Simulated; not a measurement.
Functionals compared on the (001) surface of monoclinic ZrO2 in its 1x1 cell (cut with top plane Zr, bottom plane Zr), outermost plane spacing 0.32 Å in the ideal cut (one of several cuts of this face) (in the relaxation O ended outermost), in the program (plane waves, PAW). The structure was relaxed with PBE; the other rows are single points on it, each with its references at the same level. Cutoff 420 eV (500 eV for r2SCAN). Ionisation potential less electron affinity is the bulk band gap; PBE's edges come from a band calculation, the others move with the bulk's levels on the slab's mesh. HSE06 used the coarser mesh 3x3x1.

Slab: 30 atoms, O20Zr10, 12.8 Å thick at the start; k 5x5x1, smearing 0.025 eV, dipole-corrected; all atoms relaxed; symmetry of the start imposed; no spin, no spin-orbit, no U. These notes are the PBE run's.

| functional | surface energy (J/m²) | ionisation potential (eV) | electron affinity (eV) | rough cost of the single point |
|---|---|---|---|---|
| PBE | 1.97 | 4.56 | 0.91 | – |
| LDA | 2.30 | 4.90 | 1.37 | very roughly 4 core-minutes |
| PBEsol | 2.11 | 4.59 | 1.01 | around 4 core-minutes (rough) |
| RPBE | 1.76 | 4.43 | 0.72 | around 4 core-minutes (rough) |
| r2SCAN | 2.29 | 4.72 | 0.59 | around 9 core-minutes (rough) |
| HSE06 | 2.15 | 5.33 | 0.13 | around 60 core-minutes (rough) |

The program is a first-principles code.
